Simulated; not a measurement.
TlF (Pbcm, No. 57) was calculated with PBEsol+SOC (plane waves, PAW).

Settings: plane-wave cutoff 520 eV, 8×6×6 k mesh (along the axes of the cell as run), Fermi–Dirac smearing 0.01 eV, PAW data made under PBE.

Cell (measured lattice):

```
CELL_PARAMETERS angstrom
      5.18300     0.00000     0.00000
      0.00000     5.48860     0.00000
      0.00000     0.00000     6.09556
ATOMIC_POSITIONS crystal
  Tl 0.25000 0.50960 0.25500
  Tl 0.75000 0.99040 0.25500
  Tl 0.25000 0.00960 0.74500
  Tl 0.75000 0.49040 0.74500
  F  0.25000 0.56280 0.85930
  F  0.75000 0.93720 0.85930
  F  0.25000 0.06280 0.14070
  F  0.75000 0.43720 0.14070
```

Q: Estimate the band gap, smallest direct gap on the k points sampled and direct gap at Γ that the calculation returns.

A: 
band gap: 2.70 eV (indirect)
smallest direct gap on the k points sampled: 2.78 eV
direct gap at Γ: 4.08 eV

Note: cell and atoms aren't relaxed at this level (largest force component 0.09 eV/Å, pressure -1.1 GPa).

Computed values are for the static lattice.

Cost on a shared machine: roughly 25 core-minutes.
